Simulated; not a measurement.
# CdS under a change: electrons 1.5×10^21 cm⁻³

Take CdS in the wurtzite structure (space group P6_3mc, No. 186; a = 4.196 Å, c = 6.830 Å) as the base.

Perturbation: electron doping at 1.5×10^21 cm⁻³ (0.156 per cell), with a uniform compensating background at fixed cell and a 300 K Fermi–Dirac width.

Method: PBE, no spin-orbit coupling. Γ-centred 16×16×9 mesh, Fermi–Dirac width 0.0259 eV.

```tsv
quantity	base	changed	shift
gap between the host's bands	1.11 eV	1.06 eV	-0.05 eV
gap character	direct at Γ	direct at Γ	–
Fermi level relative to the doped band's edge (positive inside the band; to 0.05 eV)	–	+1.55 eV	–
```

Charged cell with a jellium background: band edges are those of the host's band count, energies are not comparable with the neutral cell, and many-body gap narrowing is missing. Stability against distortions to lower symmetry was not tested.
